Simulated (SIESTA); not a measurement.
```
CaHN
1.0
    3.76805     0.00000     0.00000
   -3.28360     3.73678     0.00000
    0.00000     0.00000    18.97450
Ca H N
3 3 3
Direct
  0.89656   0.94828   0.36892
  0.89656   0.44828   0.50000
  0.89656   0.94828   0.63108
  0.72012   0.36006   0.36892
  0.72012   0.86006   0.50000
  0.72012   0.36006   0.63108
  0.08330   0.54165   0.36892
  0.08330   0.04165   0.50000
  0.08330   0.54165   0.63108
```

Method: SIESTA with LDA PW92, numerical atomic orbitals DZP, PseudoDojo LDA standard norm-conserving potentials (rewritten from UPF to PSML).

The set-up and first iterations of a SIESTA log for a (110) slab of CaHN (cut from a parent of space group no. 107; 9 atoms in the cell), relaxed by conjugate gradients in at most 40 steps, with a force tolerance of 0.02 eV/Å:

```
reinit: Reading from file input.fdf

reinit: System Name: CaHN
reinit: System Label: siesta

coor:   Atomic-coordinates input format  =     Cartesian coordinates
coor:                                          (in units of alat)

siesta: Atomic coordinates (Bohr) and species
siesta:      0.49986   6.69627  13.22808  1        1
siesta:      3.60241   3.16553  17.92823  1        2
siesta:      0.49986   6.69627  22.62853  1        3
siesta:      2.89347   2.54256  13.22808  2        4
siesta:     -0.20908   6.07331  17.92823  2        5
siesta:      2.89347   2.54256  22.62853  2        6
siesta:     -2.76785   3.82486  13.22808  3        7
siesta:      0.33470   0.29411  17.92823  3        8
siesta:     -2.76785   3.82486  22.62853  3        9

siesta: System type = slab

initatomlists: Number of atoms, orbitals, and projectors:      9    81    93

siesta: ******************** Simulation parameters ****************************
   [... lines left out ...]
diag: Use parallel 2D distribution                  =   F
diag: Parallel block-size                           = 64
diag: Parallel distribution                         =     1 x     1
diag: Used triangular part                          = Lower
diag: Absolute tolerance                            =  0.100E-15
diag: Orthogonalization factor                      =  0.100E-05
diag: Memory factor                                 =  1.0000

superc: Internal auxiliary supercell:     7 x     5 x     1  =      35
superc: Number of atoms, orbitals, and projectors:    315   2835   3255

                        Begin CG opt. move =      0

superc: Internal auxiliary supercell:     7 x     5 x     1  =      35
superc: Number of atoms, orbitals, and projectors:    315   2835   3255

outcell: Unit cell vectors (Ang):
        3.768053    0.000000    0.000000
       -3.283600    3.736780    0.000000
        0.000000    0.000000   18.974499

outcell: Cell vector modules (Ang)   :    3.768053    4.974490   18.974499
outcell: Cell angles (23,13,12) (deg):     90.0000     90.0000    131.3066
outcell: Cell volume (Ang**3)        :    267.1683
new_DM -- step:     1
Initializing Density Matrix...

Attempting to read DM from file... Failed...
DM filled with atomic data:

InitMesh: MESH = 48 x 54 x 256 = 663552
InitMesh: Mesh cutoff (required, used) =   400.000   477.809 Ry

stepf: Fermi-Dirac step function
        iscf     Eharris(eV)        E_KS(eV)     FreeEng(eV)     dDmax    Ef(eV) dHmax(eV)
   scf:    1    -3994.685908    -4035.416114    -4035.416114  1.685168 -7.390773 14.978878
   scf:    2    -4053.665218    -4046.130901    -4046.130901  0.318269 -5.099799  6.750083
   scf:    3    -4048.075265    -4048.185661    -4048.185661  0.374820 -3.998890  1.101210
   scf:    4    -4048.354253    -4048.311685    -4048.311685  0.060103 -4.160578  0.612383
   scf:    5    -4048.367804    -4048.343871    -4048.343871  0.049663 -3.996759  0.246001
```

Q: How does the run end?

A: The relaxation ended unconverged: it reached its limit of 40 steps with a largest force of 0.57 eV/Å still left on an atom. The SCF cycle of the first geometry did converge, but the relaxed slab was not reached. The log goes on, with the first geometry's forces and then the last geometry's energy and pressure:

```
   [... 4 lines left out ...]
   scf:   10    -4048.346917    -4048.346915    -4048.346915  0.000494 -4.014246  0.001623
   scf:   11    -4048.346916    -4048.346915    -4048.346915  0.000237 -4.014585  0.001307
   scf:   12    -4048.346916    -4048.346916    -4048.346916  0.000106 -4.014878  0.001023
   scf:   13    -4048.346916    -4048.346916    -4048.346916  0.000037 -4.015126  0.000804
SCF Convergence by DM+H criterion
max |DM_out - DM_in|         :     0.0000368776
max |H_out - H_in|      (eV) :     0.0008039973
SCF cycle converged after 13 iterations

Using DM_out to compute the final energy and forces

siesta: E_KS(eV) =            -4048.3469

siesta: E_KS - E_eggbox =     -4048.3469

siesta: Atomic forces (eV/Ang):
     1    0.198354    0.173909   -0.234838
     2    0.450190    0.395172    0.000331
     3    0.198369    0.173923    0.234512
     4   -0.652959   -0.573806   -0.286042
     5   -0.750462   -0.659156    0.000046
     6   -0.652951   -0.573799    0.285998
     7    0.471466    0.416227    0.329524
     8    0.259194    0.229548    0.000153
     9    0.471441    0.416205   -0.329704
   Tot   -0.007358   -0.001778   -0.000019
   Max    0.750462
   Res    0.404092    sqrt( Sum f_i^2 / 3N )
   Max    0.750462    constrained

   [... lines left out ...]
outcell: Cell volume (Ang**3)        :    267.1683
        iscf     Eharris(eV)        E_KS(eV)     FreeEng(eV)     dDmax    Ef(eV) dHmax(eV)
siesta: FreeEng =     -4049.411989
   [... lines left out ...]
siesta:     0.000000    0.000000    0.002563

siesta: Cell volume =        267.168253 Ang**3

siesta: Pressure (static):
siesta:                Solid            Molecule  Units
siesta:          -0.00007064         -0.00005040  Ry/Bohr**3
siesta:          -0.00648624         -0.00462772  eV/Ang**3
siesta:         -10.39209433         -7.41441921  kBar

siesta: Electric dipole (a.u.)  =   -0.000000   -0.000000   -0.000036
siesta: Electric dipole (Debye) =   -0.000000   -0.000000   -0.000092
```

The starting cell comes from a database of computed structures (which also holds hypothetical and non-ambient phases and stackings), without a prior relaxation at this level. The slab is cut from that crystal, and its faces start unrelaxed. Its lattice was rescaled by up to half a per cent. Values carry the incompleteness of an atom-centred basis.

The run was DFT, LDA PW92, numerical atomic orbitals DZP, PseudoDojo LDA standard norm-conserving potentials (rewritten from UPF to PSML). Main settings of its input:

- XC.functional = LDA
- XC.authors = PW92
- potentials = PseudoDojo LDA standard
- PAO.BasisSize = DZP
- PAO.EnergyShift = 0.01 Ry
- MeshCutoff = 400 Ry
- kgrid.MonkhorstPack = 4 4 1
- OccupationFunction = FD
- ElectronicTemperature = 50 meV
- MaxSCFIterations = 150
- SCF.Mixer.Method = Broyden
- SCF.Mixer.Weight = 0.2
